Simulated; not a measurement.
Results of G0W0@PBEsol (hard PAW, contour deformation, complete-basis limit) for antifluorite Be2C.

Settings: largest k mesh 12×12×12 (not extrapolated in the mesh).

Cell (measured lattice):

```yaml
crystal:
  lattice:
    - [0.00000, 2.16500, 2.16500]
    - [2.16500, 0.00000, 2.16500]
    - [2.16500, 2.16500, 0.00000]
  atoms:
    - { symbol: Be, position: [0.25000, 0.25000, 0.25000] }
    - { symbol: Be, position: [0.75000, 0.75000, 0.75000] }
    - { symbol: C, position: [0.00000, 0.00000, 0.00000] }
```

Question: Predict the band gap.

Answer: 
band gap: 2.11 eV (indirect)

Note: cell and atoms aren't relaxed at this level; the gap holds a correction of +0.28 eV to the complete basis.

Computed values are for the static lattice.

It cost roughly 2.1 core-hours of CPU time.
